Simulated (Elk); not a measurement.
**Elk run on a sheet of PtSe2 (3 atoms in the cell): self-consistent single point**

Method: Elk with PBE, all-electron FP-LAPW, Elk's shipped species files, LAPW+lo basis.

The input file:

```
tasks
  0

xctype
  20

rgkmax
  7.5

gmaxvr
  14.0

nxoapwlo
  1

rmtscf
  0.88

stype
  0

swidth
  0.00499791

maxscl
  100

avec
    6.8394030090   -0.0000000914    0.0000000000
   -3.4197014253    5.9230967982    0.0000000000
    0.0000000000    0.0000000000   32.0914008580

sppath
  './'

atoms
  2
  'Pt.in'
  1
  0.0000000000  0.0000000000  0.5000000000    0.0 0.0 0.0
  'Se.in'
  2
  0.3333333333  0.6666666667  0.5878000000    0.0 0.0 0.0
  0.6666666667  0.3333333333  0.4122000000    0.0 0.0 0.0

ngridk
  9 9 1
```

Output, abridged:

```
│ Elk code version 10.2.4 │

All units are atomic (Hartree, Bohr, etc.)

│ Ground-state run starting from atomic densities │

Lattice vectors :
   6.839403009     -0.9140000000E-07   0.000000000
  -3.419701425       5.923096798       0.000000000
   0.000000000       0.000000000       32.09140086

Unit cell volume      :    1300.036954
Brillouin zone volume :   0.1908024328

Muffin-tin inner radius fraction :   0.1000000000E-01

Nuclei treated as point charges

Species :    1 (Pt)
 parameters loaded from : Pt.in
 name : platinum
 nuclear charge    :   -78.00000000
 electronic charge :    78.00000000
 atomic mass :    355605.4398
 muffin-tin radius :    2.464000000
 number of radial points in muffin-tin :    697
 atomic positions (lattice), magnetic fields (Cartesian) :
   1 :   0.00000000  0.00000000  0.00000000    0.00000000  0.00000000  0.00000000

Species :    2 (Se)
 parameters loaded from : Se.in
 name : selenium
 nuclear charge    :   -34.00000000
 electronic charge :    34.00000000
 atomic mass :    143935.2748
 muffin-tin radius :    2.112000000
 number of radial points in muffin-tin :    497
 atomic positions (lattice), magnetic fields (Cartesian) :
   1 :   0.33333333 -0.33333333  0.08780000    0.00000000  0.00000000  0.00000000
   2 :  -0.33333333  0.33333333 -0.08780000    0.00000000  0.00000000  0.00000000

Total number of atoms per unit cell :    3

Spin treatment :
 spin-unpolarised

Number of Bravais lattice symmetries :   24
Number of crystal symmetries         :   12
Crystal has inversion symmetry
Real symmetric eigensolver will be used

k-point grid :      9     9     1
k-point offset :    0.000000000       0.000000000       0.000000000
k-point set is reduced with full crystal symmetry group
Total number of k-points :       12

Muffin-tin radius times maximum |G+k| :    7.500000000
 using average radius
Maximum |G+k| for APW functions       :    3.364234450
Maximum (1/2)|G+k|²                   :    5.659036716
Maximum |G| for potential and density :    14.00000000
 potential will be trimmed for |G| > 2 gkmax
Constant for pseudocharge density :    9
Radial integration step length :    4

G-vector grid sizes :     32    32   144
Number of G-vectors :    60263

Maximum angular momentum used for
 APW functions                      :    8
 outer part of muffin-tin           :    6
 inner part of muffin-tin           :    1

Total nuclear charge    :   -146.0000000
Total core charge       :    84.00000000
Total valence charge    :    62.00000000
Total excess charge     :    0.000000000
Total electronic charge :    146.0000000

Effective Wigner radius, rₛ :    1.285794047

Number of empty states         :   12
Total number of valence states :   43
Total number of core states    :   84

Total number of local-orbitals :   61

Exchange-correlation functional :     20     0     0
 Perdew-Burke-Ernzerhof, Phys. Rev. Lett. 77, 3865 (1996)
 gradient requirement :    1
 generalised gradient approximation (GGA)

Smearing type :    0
 Gaussian
Smearing width :   0.4997910000E-02
Effective electronic temperature (K) :    1578.215154

Mixing type :    3
 Broyden mixing, J. Phys. A: Math. Gen. 17, L317 (1984)

Kohn-Sham potential initialised from atomic data

│ Self-consistent loop started │
│ Loop number : 1 │
 total energy                :     -23271.9898522
│ Loop number : 2 │
 total energy                :     -23274.0687777
RMS change in Kohn-Sham potential (target) :   0.3133432215     (  0.1000000000E-05)
Absolute change in total energy (target)   :    2.078925547     (  0.1000000000E-03)
│ Loop number : 3 │
 total energy                :     -23277.6725100
RMS change in Kohn-Sham potential (target) :   0.2815824954     (  0.1000000000E-05)
Absolute change in total energy (target)   :    4.123463733     (  0.1000000000E-03)
│ Loop number : 4 │
 total energy                :     -23290.2441888
RMS change in Kohn-Sham potential (target) :   0.1772451612     (  0.1000000000E-05)
Absolute change in total energy (target)   :    13.60254473     (  0.1000000000E-03)
│ Loop number : 5 │
 total energy                :     -23297.5288243
RMS change in Kohn-Sham potential (target) :   0.9604966601E-01 (  0.1000000000E-05)
Absolute change in total energy (target)   :    10.68527163     (  0.1000000000E-03)
│ Loop number : 6 │
 total energy                :     -23304.5285463
RMS change in Kohn-Sham potential (target) :   0.2886438900E-01 (  0.1000000000E-05)
Absolute change in total energy (target)   :    9.671039946     (  0.1000000000E-03)
│ Loop number : 7 │
 total energy                :     -23307.3117164
RMS change in Kohn-Sham potential (target) :   0.2971772365E-02 (  0.1000000000E-05)
Absolute change in total energy (target)   :    5.200930080     (  0.1000000000E-03)
│ Loop number : 8 │
 total energy                :     -23307.4186403
RMS change in Kohn-Sham potential (target) :   0.1564668483E-02 (  0.1000000000E-05)
Absolute change in total energy (target)   :    1.407156413     (  0.1000000000E-03)
│ Loop number : 9 │
 total energy                :     -23307.4538156
RMS change in Kohn-Sham potential (target) :   0.2460718065E-03 (  0.1000000000E-05)
Absolute change in total energy (target)   :   0.3869643552     (  0.1000000000E-03)
│ Loop number : 10 │
 total energy                :     -23307.4960289
RMS change in Kohn-Sham potential (target) :   0.2160834100E-03 (  0.1000000000E-05)
Absolute change in total energy (target)   :   0.1389544628     (  0.1000000000E-03)
│ Loop number : 11 │
 total energy                :     -23307.4684308
RMS change in Kohn-Sham potential (target) :   0.9219956662E-04 (  0.1000000000E-05)
Absolute change in total energy (target)   :   0.7140461708E-02 (  0.1000000000E-03)
│ Loop number : 12 │
 total energy                :     -23307.4731624
RMS change in Kohn-Sham potential (target) :   0.1908691171E-04 (  0.1000000000E-05)
Absolute change in total energy (target)   :   0.6516743837E-02 (  0.1000000000E-03)
│ Loop number : 13 │
 total energy                :     -23307.4704260
RMS change in Kohn-Sham potential (target) :   0.1097732639E-04 (  0.1000000000E-05)
Absolute change in total energy (target)   :   0.1107202628E-02 (  0.1000000000E-03)
│ Loop number : 14 │
 total energy                :     -23307.4720571
RMS change in Kohn-Sham potential (target) :   0.2981845605E-05 (  0.1000000000E-05)
Absolute change in total energy (target)   :   0.1354290100E-02 (  0.1000000000E-03)
│ Loop number : 15 │
 total energy                :     -23307.4719865
RMS change in Kohn-Sham potential (target) :   0.1388316702E-05 (  0.1000000000E-05)
Absolute change in total energy (target)   :   0.2679762001E-03 (  0.1000000000E-03)
│ Loop number : 16 │
 total energy                :     -23307.4718476
RMS change in Kohn-Sham potential (target) :   0.3372659002E-06 (  0.1000000000E-05)
Absolute change in total energy (target)   :   0.7189438838E-04 (  0.1000000000E-03)
Convergence targets achieved

│ Loop number : 17 │

Energies :
 Fermi                       :    -0.356023597248E-01
 sum of eigenvalues          :     -14195.9662456
 electron kinetic            :      26085.2480396
 core electron kinetic       :      24846.0370629
 Coulomb                     :     -48859.1393969
 Coulomb potential           :     -39584.5184179
 nuclear-nuclear             :      3300.53702584
 electron-nuclear            :     -64734.8344276
 Hartree                     :      12575.1580049
 Madelung                    :     -29066.8801880
 xc potential                :     -696.695867381
 exchange                    :     -525.518895700
 correlation                 :     -8.06161332922
 total energy                :     -23307.4718663

Density of states at Fermi energy :   0.2440946362E-02
 (states/Hartree/unit cell)

Estimated indirect band gap :   0.3099101330E-01
 from k-point      1 to k-point     10
Estimated direct band gap   :   0.4145533294E-01
 at k-point      3

Charges :
 core                        :    84.00000000
 valence                     :    62.00000000
 interstitial                :    6.609315041
 muffin-tins (core leakage)
  species :    1 (Pt)
   atom    1                 :    76.33080730     (  0.8974043943E-03)
  species :    2 (Se)
   atom    1                 :    31.52993883     (  0.3792052785E-03)
   atom    2                 :    31.52993883     (  0.3792052785E-03)
 total in muffin-tins        :    139.3906850
 total calculated charge     :    145.9760349
 total charge                :    146.0000000
 error                       :   0.2396508459E-01

│ Self-consistent loop stopped │
```

The run converged in 17 iterations. The count includes the last loop, which Elk runs after its targets are met.

The starting cell was generated: these elements placed on a structure prototype, without a prior relaxation; it need not be a known phase or ordering of this composition. Its lattice was rescaled in the plane by a random factor within 2.5 % of one. Spin-orbit coupling is off. Values depend on the basis (sphere radii, cutoffs, local orbitals), which need not be converged.

Cost on one core of a shared machine: roughly 80 s.
